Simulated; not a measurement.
## TiB2 under a change: C on a B site, symmetric start (arrangement B)

Start from a 12-atom supercell of TiB$_{2}$ (space group P6/mmm, No. 191; a = 3.017 Å, c = 3.185 Å) at its relaxed geometry.

Modification: a neutral C on a B site, symmetric start (arrangement B), atoms relaxed at fixed cell.

Level of theory: DFT with PBEsol, PAW potentials and a 420 eV plane-wave cutoff, spin-orbit coupling left out. k-mesh 9×9×9 (Γ-centred); smearing 0.05 eV (Fermi–Dirac).

```csv
quantity,base,changed,shift
pressure,0.0 GPa,-5.7 GPa,-5.7 GPa
energy gained by relaxation,–,0.04 eV,–
largest displacement of a host atom from its site in the perfect cell,–,0.03 Å,–
mean distance from the defect site to its nearest host atoms,3.29 bohr,3.23 bohr,-0.06 bohr
```

In so small a cell the defect repeats every few ångströms: this is an ordered compound, not a dilute defect. A case with no gap was solved on a k-mesh chosen for an insulator, which is coarse for it. The defect started on the symmetric site and kept its symmetry, so it may sit on a saddle. The final runs are not spin-polarised. The defect cell is not spin-polarised.
